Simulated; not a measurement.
Start from CdTe in the zinc blende structure (space group F-43m, No. 216).

```
CELL_PARAMETERS angstrom
      0.00000     3.24460     3.24460
      3.24460     0.00000     3.24460
      3.24460     3.24460     0.00000
ATOMIC_POSITIONS crystal
  Te 0.75000 0.75000 0.75000
  Cd 0.00000 0.00000 0.00000
```

Levels (PAW): PBEsol (420 eV, no SOC); HSE06 (420 eV, no spin-orbit coupling).

Its gap is 0.65 eV with PBEsol and 1.62 eV with HSE06.

Now apply this change: hydrostatic tension (pressure −1 GPa).

With PBEsol the gap becomes 0.57 eV.

Question: If the HSE06 correction stayed the same, what would the HSE06 gap be, and what does the HSE06 run give?

Answer: A rigid correction of +0.97 eV gives 1.54 eV. The HSE06 run gives 1.53 eV, so the two effects roughly add.

Single points use the geometry relaxed with PBEsol. Spin-orbit coupling, missing from the scalar runs, can matter with Te. Load acts through the strain it causes; cell and atoms are relaxed under it. No phonon test of stability was made.
